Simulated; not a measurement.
Step 10 of a relaxation of a melt-quenched model of amorphous Zr$_{20}$O$_{42}$Ge. It is a model cell: composition and starting density were chosen by hand, and all elements were melted together.

```
CELL_PARAMETERS angstrom
      9.20119     0.23309     0.02576
      0.23309     9.34411     0.07167
      0.02576     0.07167     9.48119
ATOMIC_POSITIONS crystal
  Zr 0.28818 0.12191 0.35580
  Zr 0.43370 0.93710 0.63113
  Zr 0.61803 0.37796 0.94820
  Zr 0.27723 0.32396 0.65379
  Zr 0.97782 0.82689 0.88713
  Zr 0.05622 0.97510 0.57552
  Zr 0.90825 0.28815 0.22774
  Zr 0.69100 0.72330 0.07008
  Zr 0.60199 0.59519 0.68029
  Zr 0.80207 0.70447 0.41428
  Zr 0.24250 0.62294 0.77952
  Zr 0.24514 0.35439 0.08837
  Zr 0.85885 0.38793 0.56655
  Zr 0.97054 0.39970 0.88175
  Zr 0.03219 0.91212 0.21319
  Zr 0.15002 0.54633 0.35781
  Zr 0.71561 0.05726 0.38491
  Zr 0.31855 0.91769 0.00033
  Zr 0.45624 0.80043 0.32397
  Zr 0.52915 0.42476 0.32536
  O  0.21528 0.40407 0.86973
  O  0.87280 0.07544 0.20863
  O  0.16816 0.54256 0.15265
  O  0.66112 0.16636 0.91589
  O  0.67133 0.26348 0.27554
  O  0.19632 0.51848 0.58479
  O  0.38924 0.01470 0.82798
  O  0.69281 0.86623 0.27632
  O  0.45320 0.43779 0.74812
  O  0.49503 0.82098 0.09741
  O  0.08826 0.96563 0.00598
  O  0.49348 0.02527 0.40468
  O  0.92212 0.02628 0.75280
  O  0.04500 0.26869 0.04592
  O  0.00548 0.60513 0.85299
  O  0.90634 0.76673 0.08980
  O  0.37932 0.31577 0.45149
  O  0.03643 0.31702 0.68625
  O  0.24452 0.11483 0.59856
  O  0.58400 0.75972 0.51475
  O  0.36821 0.60610 0.34770
  O  0.63753 0.60202 0.90317
  O  0.80651 0.41011 0.05617
  O  0.65148 0.60992 0.25907
  O  0.35523 0.17755 0.16174
  O  0.11516 0.81065 0.70548
  O  0.29399 0.87430 0.48416
  O  0.63213 0.04919 0.63358
  O  0.26682 0.91883 0.21882
  O  0.23658 0.73398 0.95515
  O  0.63603 0.45129 0.51137
  O  0.13297 0.31620 0.30390
  O  0.76956 0.39082 0.76837
  O  0.74560 0.86821 0.88296
  O  0.42275 0.73323 0.72680
  O  0.08535 0.04687 0.37507
  O  0.46722 0.42825 0.09721
  O  0.86335 0.91011 0.48731
  O  0.86192 0.20736 0.46127
  O  0.81919 0.62340 0.61178
  O  0.02961 0.73564 0.35288
  O  0.91411 0.48767 0.37477
  Ge 0.72907 0.04073 0.79477
```

The numbers are results of PBE, scalar-relativistic without spin-orbit coupling (plane waves to 420 eV, PAW), not measurements. Sampling: the zone centre alone; Fermi-Dirac width 0.02 eV; no spin polarisation.

Question: Give the forces on the atoms.

Answer: 
```csv
atom,Fx,Fy,Fz
Zr1,0.06,0.05,-0.08
Zr2,-0.03,0.04,-0.04
Zr3,0.03,-0.09,0.06
Zr4,0.04,0.04,-0.06
Zr5,0.14,0.04,0.00
Zr6,0.01,0.00,-0.11
Zr7,-0.04,0.00,0.02
Zr8,0.03,0.05,-0.05
Zr9,0.11,0.02,-0.08
Zr10,-0.03,-0.03,0.06
Zr11,-0.11,0.04,0.02
Zr12,0.15,0.08,0.00
Zr13,0.00,-0.02,-0.09
Zr14,-0.01,0.05,0.02
Zr15,0.03,-0.01,0.02
Zr16,-0.02,-0.06,-0.01
Zr17,-0.03,0.06,0.00
Zr18,0.02,0.30,0.17
Zr19,0.03,0.02,0.01
Zr20,0.05,0.15,0.13
O21,0.01,0.02,0.02
O22,0.00,-0.01,-0.02
O23,0.02,-0.05,-0.06
O24,-0.02,0.10,-0.06
O25,0.02,-0.07,0.03
O26,0.03,0.00,0.02
O27,0.00,-0.02,-0.05
O28,0.02,0.05,0.02
O29,0.02,0.02,0.05
O30,0.02,-0.02,-0.02
O31,-0.05,0.03,0.05
O32,-0.07,0.02,-0.03
O33,0.13,0.05,0.09
O34,-0.02,0.01,0.00
O35,-0.02,0.00,0.03
O36,0.04,0.01,0.04
O37,-0.06,-0.07,-0.07
O38,0.05,0.01,0.03
O39,0.00,0.01,0.00
O40,0.00,0.01,0.00
O41,0.01,-0.07,0.00
O42,-0.05,-0.05,0.02
O43,-0.05,0.01,-0.04
O44,-0.01,0.02,-0.05
O45,-0.30,-0.24,-0.18
O46,-0.02,-0.01,0.00
O47,0.01,0.02,0.07
O48,-0.06,-0.03,0.01
O49,-0.03,-0.23,0.08
O50,-0.06,0.03,-0.13
O51,-0.04,-0.05,0.03
O52,0.08,-0.04,-0.01
O53,-0.01,0.03,0.07
O54,-0.01,-0.09,0.04
O55,0.02,-0.02,0.04
O56,0.05,0.04,-0.04
O57,-0.11,-0.19,-0.01
O58,0.03,0.01,-0.01
O59,0.03,0.00,0.04
O60,0.00,0.02,0.04
O61,0.00,-0.01,0.00
O62,0.04,0.00,-0.04
Ge63,-0.07,0.01,0.01
```
(forces in eV/Å)
